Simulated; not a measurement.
A 96-atom cell of Sn on the Zn site + Li on the Zn site in wurtzite ZnO, charge +1, off equilibrium (a step of a relaxation). These are PBE, PAW (plane waves to 420 eV) values and carry that method's errors. 2×2×2 shifted k-points, no spin polarisation. The relaxation began from host sites, with small random moves.

```
96
Lattice="9.838 0.000 0.000 0.000 11.360 0.000 0.000 0.000 10.588" Properties=species:S:1:pos:R:3 pbc="T T T"
Sn     0.032     1.940     5.258
Zn    -0.016     3.797     2.573
Zn     1.681     0.893     2.614
Li     1.703     4.788     5.299
O      0.005     1.929     2.066
O      0.018     3.810     4.634
O      1.660     0.924     4.620
O      1.647     4.748     1.947
Zn     0.003     1.895    10.617
Zn     0.041     3.804     7.931
Zn     1.677     0.910     8.011
Zn     1.652     4.737    10.568
O     -0.024     1.928     7.297
O      0.003     3.772     9.956
O      1.640     0.946     9.973
O      1.637     4.731     7.245
Zn     0.012     7.567     5.278
Zn    -0.001     9.448     2.637
Zn     1.640     6.631     2.646
Zn     1.661    10.371     5.288
O      0.001     7.572     1.978
O     -0.003     9.482     4.646
O      1.644     6.653     4.606
O      1.639    10.406     2.010
Zn    -0.002     7.564    10.564
Zn     0.003     9.461     7.940
Zn     1.638     6.612     7.901
Zn     1.646    10.398    10.579
O     -0.002     7.579     7.280
O     -0.001     9.464     9.941
O      1.641     6.624     9.917
O      1.633    10.426     7.296
Zn     3.320     1.901     5.321
Zn     3.244     3.798     2.639
Zn     4.915     0.949     2.626
Zn     4.893     4.722     5.267
O      3.291     1.903     1.997
O      3.263     3.789     4.618
O      4.926     0.928     4.634
O      4.917     4.734     1.989
Zn     3.287     1.899    10.582
Zn     3.271     3.836     7.904
Zn     4.926     0.946     7.936
Zn     4.919     4.742    10.570
O      3.260     1.908     7.309
O      3.278     3.785     9.921
O      4.921     0.943     9.940
O      4.922     4.728     7.283
Zn     3.266     7.547     5.277
Zn     3.290     9.442     2.634
Zn     4.915     6.624     2.635
Zn     4.919    10.390     5.290
O      3.283     7.566     1.976
O      3.294     9.456     4.642
O      4.923     6.626     4.640
O      4.921    10.418     1.995
Zn     3.276     7.568    10.556
Zn     3.286     9.462     7.924
Zn     4.918     6.629     7.920
Zn     4.924    10.407    10.572
O      3.279     7.575     7.284
O      3.282     9.472     9.932
O      4.924     6.628     9.921
O      4.920    10.419     7.289
Zn     6.519     1.909     5.291
Zn     6.549     3.805     2.635
Zn     8.176     0.934     2.616
Zn     8.179     4.760     5.261
O      6.555     1.898     2.013
O      6.560     3.798     4.643
O      8.221     0.945     4.624
O      8.190     4.741     2.000
Zn     6.554     1.906    10.590
Zn     6.548     3.793     7.931
Zn     8.181     0.935     7.976
Zn     8.197     4.737    10.576
O      6.570     1.898     7.295
O      6.557     3.781     9.942
O      8.204     0.946     9.971
O      8.205     4.752     7.313
Zn     6.554     7.571     5.276
Zn     6.547     9.461     2.623
Zn     8.195     6.636     2.620
Zn     8.191    10.377     5.290
O      6.556     7.570     1.988
O      6.561     9.468     4.639
O      8.198     6.649     4.630
O      8.202    10.405     2.011
Zn     6.555     7.564    10.571
Zn     6.566     9.463     7.936
Zn     8.195     6.617     7.916
Zn     8.202    10.403    10.590
O      6.561     7.573     7.283
O      6.562     9.469     9.941
O      8.195     6.627     9.932
O      8.204    10.423     7.300
```

Which atoms (counted from 1) feel the largest forces, and how much energy is released by the end of this relaxation?


```json
[
 {"atom": "Zn10", "Fx": "0.14", "Fy": "1.23", "Fz": "0.46", "size (eV/Å)": "1.32"},
 {"atom": "Zn33", "Fx": "0.58", "Fy": "0.89", "Fz": "-0.13", "size (eV/Å)": "1.07"},
 {"atom": "O13", "Fx": "0.22", "Fy": "-0.61", "Fz": "-0.74", "size (eV/Å)": "0.98"},
 {"atom": "Zn3", "Fx": "0.15", "Fy": "0.34", "Fz": "-0.87", "size (eV/Å)": "0.95"},
 {"atom": "Zn2", "Fx": "0.37", "Fy": "0.79", "Fz": "-0.26", "size (eV/Å)": "0.91"},
 {"atom": "Zn67", "Fx": "-0.11", "Fy": "-0.09", "Fz": "-0.85", "size (eV/Å)": "0.86"}
]
```
Relaxation lowers the energy by 0.48 eV.
